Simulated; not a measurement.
## PBE against r2SCAN: CsI, strain tensor (xx, yy, zz, yz, xz, xy) = (−0.10, +0.72, −0.07, +1.94, −2.01, +0.26) %

Consider CsI in the CsCl type structure (space group Pm-3m, No. 221; a = 4.6669 Å). Axes: x, y, z lie along the cube axes.

(Cell as relaxed with PBE.)

Levels (PAW): PBE (420 eV, no spin-orbit coupling); r2SCAN (500 eV, spin-orbit coupling left out).

Each level relaxes its own structure.

| base | PBE | r2SCAN |
|---|---|---|
| volume per atom | 50.82 Å³ | 48.99 Å³ |
| lattice parameter a | 4.667 Å | 4.610 Å |
| band gap | 3.69 eV | 4.51 eV |

It is then changed as follows: the symmetric strain tensor [-0.0010 0.0026 -0.0201; 0.0026 0.0072 0.0193; -0.0201 0.0193 -0.0007]; the atoms relax in the strained cell.

| quantity | PBE | r2SCAN |
|---|---|---|
| energy relative to the base (free energy F) | +2.2 meV/atom | ? |
| smallest direct gap | 3.75 eV | ? |
| band gap | 3.66 eV | ? |

**Question.** Given the PBE results, estimate those of r2SCAN.

**Answer.** 
- energy relative to the base (free energy F), r2SCAN: +3.4 meV/atom
- smallest direct gap, r2SCAN: 4.56 eV
- band gap, r2SCAN: 4.48 eV

PBE's energy relative to the base lies 1.2 meV/atom below r2SCAN's; PBE's smallest direct gap lies 0.817 eV below r2SCAN's; PBE's band gap lies 0.82 eV below r2SCAN's. Neither level is exact; r2SCAN is the comparison here, not a measurement.

Spin-orbit coupling, missing from the scalar runs, can matter with I. No phonon test of stability was made.
